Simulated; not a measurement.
The starting structures come from a database of crystals and need not be the phases stable at ambient conditions.

Here is the system:

```
CELL_PARAMETERS angstrom
      2.70994     0.00000     0.00000
      0.00000     2.70994     0.00000
      0.00000     0.00000     3.57832
ATOMIC_POSITIONS crystal
  Ni 0.50000 0.50000 0.50000
  Pt 0.00000 0.00000 0.00000
```

Space group of this cell: P4/mmm. The cell is taken as given; by LDA its mean pressure is -12.0 GPa.

Signs of the converged moments (0: under 0.4 μB), in the order of the atoms: + 0.

The collinear ferromagnetic order is imposed and was not compared with others. The moments are laid along axes of the conventional cell, in Cartesian components: c = (0.00, 0.00, 1.00); a = (1.00, 0.00, 0.00); a+b = (0.71, 0.71, 0.00). Mesh 18×18×14, Fermi-Dirac width 0.05 eV; energies are free energies at that width, and shape anisotropy is left out.

### Question
State the easy direction and the energies of the other directions according to the program with LDA with self-consistent spin-orbit coupling.

### Answer
Lowest: c. E(a) − E(c) = 0.62 meV a cell (3.8 MJ/m³); E(a+b) − E(c) = 0.62 meV a cell (3.8 MJ/m³).
